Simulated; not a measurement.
Functionals compared on a constructed model of the (110) surface of bcc Nb, a pseudomorphic layer of Ge in the host's stacking (bottom of the slab: a bare face, its two planes held), in the program (plane waves, PAW). The structure was relaxed with PBE; the other rows are single points on it. Cutoff 420 eV.

Set-up: 7 atoms, 14.2 Å thick at the start; mesh 14x14x1; 0.1 eV smearing; dipole correction on; 2 atoms held, the rest relaxed; symmetry of the start imposed; no spin, no spin-orbit, no U. It is one candidate, not shown to be the stable structure of the face. These notes are the PBE run's.

| functional | work function of the top face (eV) | rough cost of the single point |
|---|---|---|
| PBE | 4.97 | – |
| RPBE | ___ | very roughly 50 core-seconds |

Question: Complete the blanks.

Answer: 
- RPBE, work function of the top face (eV): 4.87

The program is a quantum-chemistry and plane-wave code.
